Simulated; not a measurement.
**SnSe, pressure series**

Take SnSe in the GeS type structure (space group Pnma, No. 62) as the base.

```
SnSe
1.0
   11.22996     0.00000     0.00000
    0.00000     4.11178     0.00000
    0.00000     0.00000     4.23591
Sn Se
4 4
Cartesian
  6.92549   3.08383   2.42267
  9.91945   1.02794   0.30471
  4.30447   1.02794   1.81324
  1.31051   3.08383   3.93120
  4.03183   3.08383   4.15444
  1.58315   1.02794   2.03648
  7.19813   1.02794   0.08147
  9.64681   3.08383   2.19943
```

Cell and atoms are relaxed at each pressure.

Calculations: PBEsol-D3(BJ), PAW, 420 eV (no spin-orbit coupling), earlier PAW set.

Two rows of this table had their results exchanged by mistake.

```tsv
pressure	volume per atom (Å³)	shortest distance (Å)	band gap
pressure −1 GPa	25.03	2.741	0.33 eV
pressure 1.8 GPa	23.58	2.712	zero
pressure 4.2 GPa	22.67	2.692	zero
pressure 9 GPa	21.43	2.668	zero
pressure 18 GPa	19.81	2.628	zero
pressure 30 GPa	15.92	2.477	zero
pressure 45 GPa	17.05	2.528	zero
pressure 60 GPa	18.36	2.580	zero
```

Problem. Which two?

Solution. The rows for pressure 30 GPa and pressure 60 GPa: the volume has to fall steadily with pressure, so 18.36 Å³ belongs to pressure 30 GPa and 15.92 Å³ to pressure 60 GPa.

A case with no gap was solved on a k-mesh chosen for an insulator, which is coarse for it. From pressure 60 GPa on, the axis ratios lie over 15 % from the base's, so the cell there is far from its starting form. Load acts through the strain it causes; cell and atoms are relaxed under it. No phonon test of stability was made. Competing high-pressure phases were not computed. All final runs are without spin polarisation. Along this pressure series the structure jumps between pressure 1.8 GPa and pressure 4.2 GPa; cells beyond that are another form of it. The D3 term's C6 switches between coordination references near this geometry, which can add small steps to energies. The zero or small gap of SnSe can change with the level of theory.
